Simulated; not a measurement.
A 63-atom cell of B vacancy + P on the B site in zinc-blende BP, charge −1, off equilibrium (a step of a relaxation). Level of theory: PBE, PAW (plane waves to 420 eV). 2×2×2 shifted k-points, no spin polarisation. The relaxation began from the geometry relaxed at the charge before, with small random moves.

```
63
Lattice="9.097 0.000 0.000 0.000 0.000 -9.097 0.000 9.097 0.000" Properties=species:S:1:pos:R:3 pbc="T T T"
P     -0.087     2.239    -2.188
B      2.297     2.240     0.068
B      2.279    -0.033    -2.219
P      1.208     3.525    -1.029
P      1.210     1.060    -3.519
P      3.453     1.148    -1.123
P      3.419     3.413    -3.408
B     -0.004     4.583    -0.009
B      0.000     6.809    -2.252
B      2.285     6.829    -0.011
B      2.292     4.562    -2.282
P      1.168     7.962    -1.124
P      1.137     5.709    -3.413
P      3.431     5.691    -1.127
P      3.426     7.958    -3.422
B     -0.004    -0.015    -4.536
B     -0.002     2.255    -6.867
B      2.292     2.290    -4.561
B      2.285     0.013    -6.817
P      1.135     3.412    -5.699
P      1.130     1.083    -8.000
P      3.432     1.131    -5.681
P      3.420     3.420    -7.962
B      0.021     4.590    -4.590
B     -0.015     6.868    -6.865
B      2.271     6.828    -4.550
B      2.274     4.550    -6.829
P      1.148     7.959    -5.710
P      1.141     5.708    -7.959
P      3.418     5.691    -5.690
P      3.412     7.959    -7.958
B      4.547    -0.003     0.000
B      4.561     2.268    -2.272
B      6.849     2.276     0.008
B      6.836    -0.026    -2.281
P      5.698     3.394    -1.125
P      5.695     1.128    -3.395
P      7.960     0.854    -0.848
P      7.899     3.561    -3.552
B      4.567     4.539     0.001
B      4.541     6.829    -2.277
B      6.817     6.822     0.011
B      6.814     4.572    -2.260
P      5.670     7.950    -1.134
P      5.682     5.697    -3.414
P      7.964     5.703    -1.130
P      7.995     7.957    -3.376
B      4.561     0.002    -4.543
B      4.545     2.276    -6.826
B      6.810     2.266    -4.567
B      6.807    -0.010    -6.822
P      5.677     3.418    -5.704
P      5.672     1.137    -7.941
P      7.960     1.136    -5.708
P      7.939     3.372    -7.949
B      4.547     4.558    -4.551
B      4.556     6.829    -6.824
B      6.835     6.830    -4.548
B      6.826     4.552    -6.832
P      5.689     7.970    -5.678
P      5.687     5.677    -7.960
P      7.966     5.720    -5.712
P      7.909     8.014    -8.012
```

Task: Which atoms (counted from 1) feel the largest forces, and how much energy is released by the end of this relaxation?

Result: 
```json
[
 {"atom": "P5", "Fx": "0.46", "Fy": "-0.02", "Fz": "1.11", "size (eV/Å)": "1.20"},
 {"atom": "B3", "Fx": "0.60", "Fy": "0.15", "Fz": "-0.93", "size (eV/Å)": "1.11"},
 {"atom": "P55", "Fx": "0.64", "Fy": "0.87", "Fz": "-0.26", "size (eV/Å)": "1.11"},
 {"atom": "P12", "Fx": "-1.02", "Fy": "-0.16", "Fz": "0.32", "size (eV/Å)": "1.08"},
 {"atom": "P4", "Fx": "0.80", "Fy": "-0.71", "Fz": "-0.11", "size (eV/Å)": "1.07"},
 {"atom": "B8", "Fx": "-0.50", "Fy": "-0.13", "Fz": "0.90", "size (eV/Å)": "1.04"}
]
```
Relaxation lowers the energy by 0.37 eV.
